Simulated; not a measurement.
The starting structures come from a database of crystals and need not be the phases stable at ambient conditions.

 Where the default PAW files enter, the runs use the earlier of the program's two default sets.

Input:

```yaml
crystal:
  lattice:
    - [3.80867, 0.00000, 0.00000]
    - [-1.90433, 3.29840, 0.00000]
    - [0.00000, 0.00000, 43.58865]
  atoms:
    - { symbol: Zn, position: [0.00000, 0.00000, 0.14290] }
    - { symbol: Zn, position: [0.33333, 0.66667, 0.21420] }
    - { symbol: Zn, position: [0.66667, 0.33333, 0.07150] }
    - { symbol: Zn, position: [0.00000, 0.00000, 0.78570] }
    - { symbol: Zn, position: [0.33333, 0.66667, 0.71430] }
    - { symbol: Zn, position: [0.00000, 0.00000, 0.64280] }
    - { symbol: Zn, position: [0.33333, 0.66667, 0.35720] }
    - { symbol: Zn, position: [0.33333, 0.66667, 0.00010] }
    - { symbol: Zn, position: [0.00000, 0.00000, 0.42850] }
    - { symbol: Zn, position: [0.00000, 0.00000, 0.92860] }
    - { symbol: Zn, position: [0.66667, 0.33333, 0.28570] }
    - { symbol: Zn, position: [0.66667, 0.33333, 0.50000] }
    - { symbol: Zn, position: [0.33333, 0.66667, 0.57140] }
    - { symbol: Zn, position: [0.33333, 0.66667, 0.85720] }
    - { symbol: S, position: [0.33333, 0.66667, 0.76780] }
    - { symbol: S, position: [0.00000, 0.00000, 0.98220] }
    - { symbol: S, position: [0.00000, 0.00000, 0.19640] }
    - { symbol: S, position: [0.66667, 0.33333, 0.33940] }
    - { symbol: S, position: [0.00000, 0.00000, 0.69640] }
    - { symbol: S, position: [0.33333, 0.66667, 0.41070] }
    - { symbol: S, position: [0.33333, 0.66667, 0.91070] }
    - { symbol: S, position: [0.33333, 0.66667, 0.26780] }
    - { symbol: S, position: [0.66667, 0.33333, 0.55350] }
    - { symbol: S, position: [0.00000, 0.00000, 0.83930] }
    - { symbol: S, position: [0.33333, 0.66667, 0.05360] }
    - { symbol: S, position: [0.00000, 0.00000, 0.48210] }
    - { symbol: S, position: [0.33333, 0.66667, 0.62490] }
    - { symbol: S, position: [0.66667, 0.33333, 0.12500] }
```

Space group of this cell: P3m1. The cell is taken as given.

Level of theory: r2SCAN (plane waves, PAW).

The current runs along the normal of the first two printed vectors; no spin-orbit coupling. Scaled by the factor s: all lengths (ions clamped). Meshes 12×12×1 and 12×12 across the current in all rows.

| s | mean pressure (GPa) | band gap (eV) |
|---|---|---|
| 0.98 | 5.5 | 3.02 |
| 1.00 | 0.1 | 2.73 |
| 1.02 | -4.0 | ? |

Q: Take the slope of the band gap against ln s from the two given rows, extrapolate to s = 1.02, and say what the run there gives.

A: Slope = (3.02 − 2.73) / ln 0.98 = -14.4 eV. The line gives 2.73 + (-14.4) × ln 1.02 = 2.45 eV. The run gives 2.46 eV, within about 0.01 eV of the line.
